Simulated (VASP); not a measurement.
# GaSb: energy against strain

GaSb (zinc blende, F-43m, 28.754 Å³/atom and stress up to 0.22 GPa in the relaxed cell, cube axes along x, y and z) under a strain ε along a cube axis (axis z), the other axes held. r2SCAN in VASP (plane waves, PAW), 480 eV, 10×10×10 Γ-centred mesh, Gaussian smearing 0.05 eV; ions are relaxed, or left where forces stay under 0.02 eV/Å, within the symmetry of each cell.

Here s stands for strain and y for E less E0.

| strain (%) | E less E0 (meV/atom) |
|---|---|
| -3.00 | ? |
| -1.50 | 2.37 |
| -1.00 | 1.18 |
| -0.50 | 0.40 |
| 0.00 | 0.00 |
| 0.50 | -0.01 |
| 1.00 | 0.37 |
| 1.50 | 1.14 |

Task: Fit y against s with a parabola, and predict the withheld value at s = -3.00.

Result: Least squares gives y = -0.001 - 0.4086·s + 0.7800·s². Residuals (row less fit): 0.003, -0.008, 0.002, 0.001, 0.000, 0.000, -0.001; standard error 0.004 (degrees of freedom: 4). Twice the quadratic coefficient over the volume, 2 × 0.7800 meV × 10⁴ × 0.1602 / 28.754 Å³, is the elastic constant C11 = 86.9 ± 0.2 GPa (± standard error of the fit, which holds the terms cut off). At the withheld row, y = -0.001 - 0.4086 × (-3.0) + 0.7800 × (-3.0)² = 8.245 meV/atom. The calculation gives 8.42 meV/atom, 0.175 meV/atom above the prediction (2.1 % of the range of y with the withheld row included). The row lies outside the fitted rows, so this is an extrapolation. The scatter of the fitted rows lies at the last printed digit.

A polynomial of degree 3 through the 12 other runs of the series gives 8.36 there, so most of the miss is curvature that the fit leaves out. Spin-orbit coupling is left out, which can shift these values for the heavy elements here. Rows are the converged runs of the series near zero and its far end; series whose fitted rows scatter by over a few per cent of the range, as at a crossing or softening among them, aren't shown in this form, nor equations of state whose B0' disagrees with the runs' pressures. Most that stay on the fit to the last digits aren't either.
